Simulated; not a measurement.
Worked example: self-consistent single point of Cd (P6/mmm, 3 atoms in the cell) in the unnamed code.

Method of the run: PBE (plane waves, PAW; the unnamed code).

```yaml
crystal:
  lattice:
    - [4.95777, 0.00000, 0.00000]
    - [-2.47889, 4.29355, 0.00000]
    - [0.00000, 0.00000, 3.01540]
  atoms:
    - { symbol: Cd, position: [0.00000, 0.00000, 0.00000] }
    - { symbol: Cd, position: [0.33333, 0.66667, 0.50000] }
    - { symbol: Cd, position: [0.66667, 0.33333, 0.50000] }
```

Reference input (self-consistent single point, DFT, PBE, plane waves, default PAW files): basis.ecutwfc = 420 eV; kpoints.mp_grid.grid = 8 8 11; hamiltonian.xc = pbe; hamiltonian.pseudopotentials = {kind: paw} (the program's default PAW files); scf.occupations.method = gaussian; scf.occupations.width = 0.272 eV. This run's input differs from it in these lines:

Unnamed-code input:
```diff
@@ -17,3 +17,3 @@
 scf:
-  occupations: { method: gaussian, width: 0.272 }
+  occupations: { method: gaussian, width: 0.03 }
 output:
```

Output (repeated stretches shortened):

```
SCF iter   1: F=—  HF=-24763.083829 eV  |F-HF|=—  |Δ(HF+E_count)|=         —  Δρ=9.81e-4  dr2=5.31e-4  ethr=1.77e-3  ⟨swp⟩=6.3  Hψ=8039  notcnv=0  defer=1
all-band conjugate gradients solve this SCF's bands
preconditioner: auto → Kerker (q_TF=auto, 2.698 Å⁻¹)
SCF iter   2: F=—  HF=-24763.084640 eV  |F-HF|=—  |Δ(HF+E_count)|=   8.11e-4  Δρ=6.20e-4  dr2=2.29e-4  ethr=8.84e-7  ⟨swp⟩=2.4  Hψ=3837  notcnv=0  defer=25
SCF iter   3: F=—  HF=-24763.084737 eV  |F-HF|=—  |Δ(HF+E_count)|=   9.64e-5  Δρ=1.61e-4  dr2=2.25e-5  ethr=3.82e-7  ⟨swp⟩=2.2  Hψ=2554  notcnv=0  defer=25
SCF iter   4: F=—  HF=-24763.084734 eV  |F-HF|=—  |Δ(HF+E_count)|=   3.10e-6  Δρ=4.42e-5  dr2=1.95e-6  ethr=3.75e-8  ⟨swp⟩=2.2  Hψ=2609  notcnv=0  defer=25
SCF iter   5: F=—  HF=-24763.084733 eV  |F-HF|=—  |Δ(HF+E_count)|=   2.15e-7  Δρ=1.69e-5  dr2=1.46e-7  ethr=3.25e-9  ⟨swp⟩=2.0  Hψ=3008  notcnv=0  defer=25
SCF iter   6: F=-24763.084733 eV  HF=-24763.084733 eV  |F-HF|=9.95e-9  |Δ(HF+E_count)|=   2.72e-8  Δρ=5.49e-6  dr2=2.04e-8  ethr=1.67e-10  ⟨swp⟩=7.2  Hψ=7759  notcnv=0
SCF 1 converged in 6 iterations: F = -24763.084733 eV  dr2 = 2.04e-8
Free energy (F): -24763.084733 eV
Internal energy: -24763.084033 eV  (E = F + TS)
E sigma→0 (E₀):  -24763.084383 eV
Entropy (-TS):   -0.000700 eV (-0.233 meV/atom)
Fermi energy:    14.913162 eV
--- Forces (eV/Å), atoms counted from 1 ---
  atom   1  Cd     0.00000000     0.00000000     0.00000000
   [... zero for the other atoms too ...]
--- Stress (GPa, compression-positive) ---
        5.227251      -0.000000       0.000000
       -0.000000       5.227251       0.000000
        0.000000       0.000000       4.122938
  P = ⅓ Tr σ = 4.8591 GPa (48.591 kbar)
  The stress holds the Pulay correction. Without it, at fixed plane waves, as pw.x and ABINIT print it: P = 4.7947 GPa
```

The run converged in 6 iterations. Against the reference run the free energy rises by 6.3 meV/atom and the pressure stays near 4.86 GPa while the zz stress (positive for compression) goes from 4.71 to 4.12 GPa. The free energy rises mainly because the smearing's entropy term shrinks. The change in stress needn't be a pure effect of the width: at 0.03 eV a metal needs a denser k-mesh than 8 × 8 × 11, and no denser mesh was run here, so it may be largely mesh error.

The starting cell was generated: these elements placed on a structure prototype, without a prior relaxation; it need not be a known phase or ordering of this composition. With a pressure of about 5 GPa the cell is away from its equilibrium volume at this level. The unnamed code's pressure includes its estimate of the finite-basis (Pulay) stress.
